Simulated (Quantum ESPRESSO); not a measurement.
# A self-consistent single point of CaMg6Sn (Amm2, 8 atoms in the cell) with Quantum ESPRESSO

Level of theory: PBEsol, SSSP 1.1.2 efficiency (PBE) pseudopotentials (plane waves; Quantum ESPRESSO).

The input file:

```fortran
&CONTROL
 calculation = 'scf'
 outdir = './tmp'
 pseudo_dir = './'
 tprnfor = .true.
 tstress = .true.
/
&SYSTEM
 ibrav = 0
 nat = 8
 ntyp = 3
 ecutwfc = 40
 ecutrho = 320
 occupations = 'smearing'
 smearing = 'fermi-dirac'
 degauss = 0.0073499
 input_dft = 'pbesol'
/
&ELECTRONS
 conv_thr = 1.0e-11
/
ATOMIC_SPECIES
Ca    40.0780  Ca_pbe_v1.uspp.F.UPF
Mg    24.3050  Mg.pbe-n-kjpaw_psl.0.3.0.UPF
Sn   118.7100  Sn_pbe_v1.uspp.F.UPF
CELL_PARAMETERS {angstrom}
   5.2073600000     0.0000000000     0.0000000000
   0.0000000000     3.2032400000     5.9207900000
   0.0000000000    -3.2032400000     5.9207900000
ATOMIC_POSITIONS {angstrom}
Ca    2.6036800000    0.0000000000    2.0065557310
Mg    2.6036800000    1.5955338440    4.9425570762
Mg    2.6036800000   -1.5955338440    4.9425570762
Mg    0.0000000000    1.5849631520    6.8544985830
Mg    0.0000000000   -1.5849631520    6.8544985830
Mg    0.0000000000    0.0000000000    3.9952306762
Mg    0.0000000000    0.0000000000    9.8922191004
Sn    2.6036800000    0.0000000000    7.8780847582
K_POINTS {automatic}
4 3 3  0 0 0
```

Log, with long lists cut:

```
     file Mg.pbe-n-kjpaw_psl.0.3.0.UPF: wavefunction(s)  3S renormalized

     Message from routine setup:
     using ibrav=0 with symmetry is DISCOURAGED, use correct ibrav instead
     G-vector sticks info
     --------------------
     sticks:   dense  smooth     PW     G-vecs:    dense   smooth      PW
     Sum        3185    1597    463               128889    45623    7101

     bravais-lattice index     =            0
     lattice parameter (alat)  =       9.8405  a.u.
     unit-cell volume          =    1332.9484 (a.u.)^3
     number of atoms/cell      =            8
     number of atomic types    =            3
     number of electrons       =        36.00
     number of Kohn-Sham states=           22
     kinetic-energy cutoff     =      40.0000  Ry
     charge density cutoff     =     320.0000  Ry
     scf convergence threshold =      1.0E-11
     mixing beta               =       0.7000
     number of iterations used =            8  plain     mixing
     Exchange-correlation= PBESOL
                           (   1   4  10   8   0   0   0)

     crystal axes: (cart. coord. in units of alat)
               a(1) = (   1.000000   0.000000   0.000000 )
               a(2) = (   0.000000   0.615137   1.137004 )
               a(3) = (   0.000000  -0.615137   1.137004 )

     reciprocal axes: (cart. coord. in units 2 pi/alat)
               b(1) = (  1.000000  0.000000 -0.000000 )
               b(2) = ( -0.000000  0.812827  0.439752 )
               b(3) = (  0.000000 -0.812827  0.439752 )

     ./Ca_pbe_v1.uspp.F.UPF
     Pseudo is Ultrasoft + core correction, Zval = 10.0
     Using radial grid of  845 points,  6 beta functions with:
     Q(r) pseudized with  8 coefficients,  rinner =    1.500   1.500   1.500
                                                       1.500   1.500

     ./Mg.pbe-n-kjpaw_psl.0.3.0.UPF
     Pseudo is Projector augmented-wave + core cor, Zval =  2.0
     Shape of augmentation charge: PSQ
     Using radial grid of 1129 points,  4 beta functions with:
     Q(r) pseudized with 0 coefficients

     ./Sn_pbe_v1.uspp.F.UPF
     Pseudo is Ultrasoft + core correction, Zval = 14.0
     Using radial grid of  891 points,  6 beta functions with:
     Q(r) pseudized with  6 coefficients,  rinner =    1.200   1.200   1.200
                                                       1.200   1.200

     atomic species   valence    mass     pseudopotential
     Ca               10.00    40.07800     Ca( 1.00)
     Mg                2.00    24.30500     Mg( 1.00)
     Sn               14.00   118.71000     Sn( 1.00)

      4 Sym. Ops. (no inversion) found

   Cartesian axes

     site n.     atom                  positions (alat units)
         1        Ca     tau(   1) = (   0.5000000   0.0000000   0.3853307  )
         2        Mg     tau(   2) = (   0.5000000   0.3063998   0.9491483  )
         3        Mg     tau(   3) = (   0.5000000  -0.3063998   0.9491483  )
         4        Mg     tau(   4) = (   0.0000000   0.3043698   1.3163097  )
         5        Mg     tau(   5) = (   0.0000000  -0.3043698   1.3163097  )
         6        Mg     tau(   6) = (   0.0000000   0.0000000   0.7672277  )
         7        Mg     tau(   7) = (   0.0000000   0.0000000   1.8996611  )
         8        Sn     tau(   8) = (   0.5000000   0.0000000   1.5128750  )

     number of k points=    12  Fermi-Dirac smearing, width (Ry)=  0.0073
                       cart. coord. in units 2pi/alat
        k(    1) = (   0.0000000   0.0000000   0.0000000), wk =   0.0555556
        k(    2) = (   0.0000000  -0.2709423   0.1465840), wk =   0.2222222
        k(    3) = (   0.0000000   0.0000000   0.2931681), wk =   0.1111111
   [... 9 lines left out ...]

     Dense  grid:   128889 G-vectors     FFT dimensions: (  60,  75,  75)

     Smooth grid:    45623 G-vectors     FFT dimensions: (  40,  54,  54)

     Initial potential from superposition of free atoms

     starting charge      34.9890, renormalised to      36.0000

     Self-consistent Calculation

     iteration #  1     ecut=    40.00 Ry     beta= 0.70
     Davidson diagonalization with overlap
     ethr =  1.00E-02,  avg # of iterations =  2.4

     Threshold (ethr) on eigenvalues was too large:
     Diagonalizing with lowered threshold

     Davidson diagonalization with overlap
     ethr =  8.27E-04,  avg # of iterations =  1.6

     total energy              =    -434.11633539 Ry
     estimated scf accuracy    <       0.29778598 Ry

     iteration #  2     ecut=    40.00 Ry     beta= 0.70
     Davidson diagonalization with overlap
     ethr =  8.27E-04,  avg # of iterations =  2.0

     total energy              =    -434.18699201 Ry
     estimated scf accuracy    <       0.03785830 Ry

     iteration #  3     ecut=    40.00 Ry     beta= 0.70
     Davidson diagonalization with overlap
     ethr =  1.05E-04,  avg # of iterations =  3.5

     total energy              =    -434.19441690 Ry
     estimated scf accuracy    <       0.00587699 Ry

   [... 7 blocks of this kind left out ...]

     iteration # 11     ecut=    40.00 Ry     beta= 0.70
     Davidson diagonalization with overlap
     ethr =  2.94E-12,  avg # of iterations =  8.8

     total energy              =    -434.19680625 Ry
     estimated scf accuracy    <          3.5E-10 Ry

     iteration # 12     ecut=    40.00 Ry     beta= 0.70
     Davidson diagonalization with overlap
     ethr =  9.78E-13,  avg # of iterations =  3.2

     End of self-consistent calculation

          k = 0.0000 0.0000 0.0000 (  5717 PWs)   bands (ev):

   -35.8432 -16.9764 -16.9212 -16.9088 -15.8649 -15.8614 -15.8220 -15.8182
   -15.8111  -3.0322   0.4152   2.0298   2.6169   2.8392   2.9597   3.0877
     3.2136   4.3331   6.1171   6.4998   6.5528   6.8642

          k = 0.0000-0.2709 0.1466 (  5686 PWs)   bands (ev):

   -35.8432 -16.9771 -16.9269 -16.9221 -15.8647 -15.8614 -15.8210 -15.8100
   -15.7978  -2.7575  -0.1163   1.1928   1.5820   3.2948   3.3958   4.0665
     4.7214   5.2441   5.2689   5.7432   6.0376   6.6385

   [... 10 blocks of this kind left out ...]

     the Fermi energy is     4.9956 ev

!    total energy              =    -434.19680625 Ry
     estimated scf accuracy    <          7.4E-12 Ry
     smearing contrib. (-TS)   =      -0.00738539 Ry
     internal energy E=F+TS    =    -434.18942086 Ry

     The total energy is F=E-TS. E is the sum of the following terms:
     one-electron contribution =    -156.06351515 Ry
     hartree contribution      =      91.26397894 Ry
     xc contribution           =     -68.37133445 Ry
     ewald contribution        =    -118.36981027 Ry
     one-center paw contrib.   =    -182.64873993 Ry

     convergence has been achieved in  12 iterations

     Forces acting on atoms (cartesian axes, Ry/au):

     atom    1 type  1   force =     0.00000000    0.00000000    0.00220694
     atom    2 type  2   force =     0.00000000   -0.00011433    0.00191089
     atom    3 type  2   force =     0.00000000    0.00011433    0.00191089
     atom    4 type  2   force =     0.00000000   -0.00434697    0.00036843
     atom    5 type  2   force =     0.00000000    0.00434697    0.00036843
     atom    6 type  2   force =     0.00000000    0.00000000    0.00130198
     atom    7 type  2   force =     0.00000000    0.00000000   -0.00611077
     atom    8 type  3   force =     0.00000000    0.00000000   -0.00195677

     Total force =     0.009650     Total SCF correction =     0.000002

          total   stress  (Ry/bohr**3)                   (kbar)     P=      -10.30
  -0.00006579   0.00000000   0.00000000           -9.68        0.00        0.00
   0.00000000  -0.00007970   0.00000000            0.00      -11.72        0.00
   0.00000000   0.00000000  -0.00006449            0.00        0.00       -9.49

   JOB DONE.
```

The run converged in 12 iterations.

The starting cell comes from a database of computed structures (which also holds hypothetical and non-ambient phases and stackings), without a prior relaxation at this level.

Cost on one core of a shared machine: roughly 40 s.
